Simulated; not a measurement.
Related cells compared by their band gap.

Cell A: CsH (rock salt, Fm-3m), 2 atoms in the cell, k-point mesh 10×10×10 on the run's own vectors.
```
CsH
1.0
    0.00000     3.21651     3.21651
    3.21651     0.00000     3.21651
    3.21651     3.21651     0.00000
Cs H
1 1
Cartesian
  0.00000   0.00000   0.00000
  3.21651   3.21651   3.21651
```

Cell B: CsH (CsCl type, Pm-3m), 2 atoms in the cell; this is a structure built by hand that this text hasn't matched to a measured one, k-point mesh 10×10×10 on the run's own vectors.
```
CELL_PARAMETERS angstrom
      3.85081     0.00000     0.00000
      0.00000     3.85081     0.00000
      0.00000     0.00000     3.85081
ATOMIC_POSITIONS crystal
  Cs 0.00000 0.00000 0.00000
  H  0.50000 0.50000 0.50000
```

Computed with an electronic-structure code (plane waves, PAW), the program's default PAW set, cutoff 500 eV. The structures are at rest with PBE; other levels are single points on them. Neutral cells; Fermi-Dirac smearing of at most 0.05 eV in the solids, energies taken to zero width. The lattices are those relaxed with PBE, so at other levels the solids can be strained. Spin-orbit coupling is left out. A dispersion term ran beside these levels; it doesn't touch the electrons. Gaps are highest filled to lowest empty Kohn-Sham level on the run's k-point mesh, states of defects and surfaces included; edges off the mesh make the true gap smaller, and under 0.08 eV counts as none; a gap is called direct where the least direct separation is within 0.02 eV of it.

**Question.** Predict the band gap (eV) of each cell with r2SCAN.

**Answer.** 
| cell | r2SCAN |
|---|---|
| A | 2.71 (direct) |
| B | 3.18 (direct) |

With r2SCAN the value of B exceeds that of A by 0.47 eV.

The program is a code for electronic structure.
